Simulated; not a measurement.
The starting structures come from a database of crystals and need not be the phases stable at ambient conditions.

 Where the default PAW files enter, the runs use the earlier of the program's two default sets.

```
BeSe
1.0
    3.65429     0.00000     0.00000
   -1.82714     3.16470     0.00000
    1.82714    -1.05490     2.98371
Be Se
1 1
Cartesian
  0.00000   0.00000   0.00000
  0.00000   2.10980   0.74593
```

Space group of this cell: F-43m, zinc blende. The cell is taken as given; by PBEsol its mean pressure is -1.7 GPa.

Level of theory: PBEsol (plane waves, PAW).

The current runs along the normal of the first two printed vectors; no spin-orbit coupling. Scaled by the factor s: all lengths (ions clamped). Meshes 10×10×10 and 12×12 across the current in all rows.

```json
[
 {"s": "0.98", "mean pressure (GPa)": "3.2", "band gap (eV)": "?"},
 {"s": "1.00", "mean pressure (GPa)": "-1.7", "band gap (eV)": "2.52"},
 {"s": "1.02", "mean pressure (GPa)": "-5.6", "band gap (eV)": "2.63"}
]
```

Take the slope of the band gap against ln s from the two given rows, extrapolate to s = 0.98, and say what the run there gives.

Slope = (2.63 − 2.52) / ln 1.02 = 5.55 eV. The line gives 2.52 + (5.55) × ln 0.98 = 2.41 eV. The run gives 2.38 eV, slightly under the line. The gaps are rounded too coarsely to say by how much, and the slope is rough for the same reason.
